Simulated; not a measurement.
A bare Mo wire along [111], 37 atoms a period, stretched and compressed along its axis from its relaxed period of 2.694 Å, atoms relaxed at each length.

The numbers are results of PBE (plane waves to 420 eV, PAW), not measurements. Mesh 1×1×22. No spin polarisation, so a magnetic state wasn't tested. It repeats along c; a and b span vacuum. An idealised model, cut from the bulk lattice. Only distortions within the start's symmetry and period were free. Values not marked SOC lack spin–orbit coupling. Buckling under compression is shut out by symmetry and the short period. Energies are free energies at a Fermi–Dirac width of 0.05 eV, from the unstrained cell.

```json
[
 {"strain (%)": "-3.0", "energy (meV a period)": "+462", "axial force (nN)": "-19.26"},
 {"strain (%)": "-1.5", "energy (meV a period)": "+109", "axial force (nN)": "-8.94"},
 {"strain (%)": "0.0", "energy (meV a period)": "0", "axial force (nN)": "+0.05"},
 {"strain (%)": "+1.5", "energy (meV a period)": "+106", "axial force (nN)": "+8.14"},
 {"strain (%)": "+3.0", "energy (meV a period)": "+401", "axial force (nN)": "+15.13"},
 {"strain (%)": "+6.0", "energy (meV a period)": "+1453", "axial force (nN)": "+26.03"}
]
```

The slope of the force at zero strain is 570 nN.
